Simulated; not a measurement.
Start of a relaxation of (Si)5/(Ge)1 zinc blende (110) superlattice on Si:

```yaml
crystal:
  lattice:
    - [3.86904, 0.00000, 0.00000]
    - [0.00000, 5.46735, 0.00000]
    - [0.00000, 0.00000, 11.78148]
  atoms:
    - { symbol: Si, position: [0.00000, 0.00000, 0.00000] }
    - { symbol: Si, position: [0.50000, 0.25000, 0.00000] }
    - { symbol: Si, position: [0.50000, 0.50000, 0.16420] }
    - { symbol: Si, position: [0.00000, 0.75000, 0.16420] }
    - { symbol: Si, position: [0.00000, 0.00000, 0.32840] }
    - { symbol: Si, position: [0.50000, 0.25000, 0.32840] }
    - { symbol: Si, position: [0.50000, 0.50000, 0.49260] }
    - { symbol: Si, position: [0.00000, 0.75000, 0.49260] }
    - { symbol: Si, position: [0.00000, 0.00000, 0.65680] }
    - { symbol: Si, position: [0.50000, 0.25000, 0.65680] }
    - { symbol: Ge, position: [0.50000, 0.50000, 0.82840] }
    - { symbol: Ge, position: [0.00000, 0.75000, 0.82840] }
```

These are PBE (plane waves to 420 eV, PAW) values and carry that method's errors. Spin–orbit coupling is left out. Its k-point mesh 8×6×3, Fermi–Dirac width 0.01 eV.

Held fixed: cell quantities a, b, angles; free forces relaxed under 0.02 eV/Å.

### Question
What does it relax into, and how much energy is released?

### Answer
The energy falls by 0.063 eV, and the end has space group Pmma, which the start had and the run cannot lower.

```yaml
crystal:
  lattice:
    - [3.86904, 0.00000, 0.00000]
    - [0.00000, 5.46735, 0.00000]
    - [0.00000, 0.00000, 11.74135]
  atoms:
    - { symbol: Si, position: [0.00000, 0.00182, 0.00044] }
    - { symbol: Si, position: [0.50000, 0.24818, 0.00044] }
    - { symbol: Si, position: [0.50000, 0.50065, 0.16394] }
    - { symbol: Si, position: [0.00000, 0.74935, 0.16394] }
    - { symbol: Si, position: [0.00000, 0.00023, 0.32840] }
    - { symbol: Si, position: [0.50000, 0.24977, 0.32840] }
    - { symbol: Si, position: [0.50000, 0.50065, 0.49286] }
    - { symbol: Si, position: [0.00000, 0.74935, 0.49286] }
    - { symbol: Si, position: [0.00000, 0.00182, 0.65636] }
    - { symbol: Si, position: [0.50000, 0.24818, 0.65636] }
    - { symbol: Ge, position: [0.50000, 0.48987, 0.82840] }
    - { symbol: Ge, position: [0.00000, 0.76013, 0.82840] }
```
